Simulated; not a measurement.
```yaml
crystal:
  lattice:
    - [5.47429, 0.00000, 0.00000]
    - [0.00000, 5.47429, 0.00000]
    - [0.00000, 0.00000, 5.47429]
  atoms:
    - { symbol: Cs, position: [0.00000, 0.00000, 0.00000] }
    - { symbol: Ge, position: [0.50000, 0.50000, 0.50000] }
    - { symbol: Br, position: [0.50000, 0.50000, 0.00000] }
    - { symbol: Br, position: [0.00000, 0.50000, 0.50000] }
    - { symbol: Br, position: [0.50000, 0.00000, 0.50000] }
```

All values below come from PBEsol, rigid bands (plane waves, PAW, scalar-relativistic). How the cell was made: cell and atoms relaxed with PBEsol.

Task: What conductivity effective mass do dilute electrons have at 300 K?

Result: 0.23 mₑ.

Task: And the band gap?

Result: 0.35 eV at this level; semilocal functionals usually fall short of the measured gap.

Rigid bands, one relaxation time for all states, no polarons. Spin-orbit coupling is left out; here it would split the Ge p states at the bottom of the conduction band, which changes the electron mass and lowers the gap.

Computed structure: cubic CsGeBr3 (Pm-3m), the high-temperature phase. At room temperature the compound is rhombohedral, with a wider gap, so 300 K here sets only the carriers' temperature.
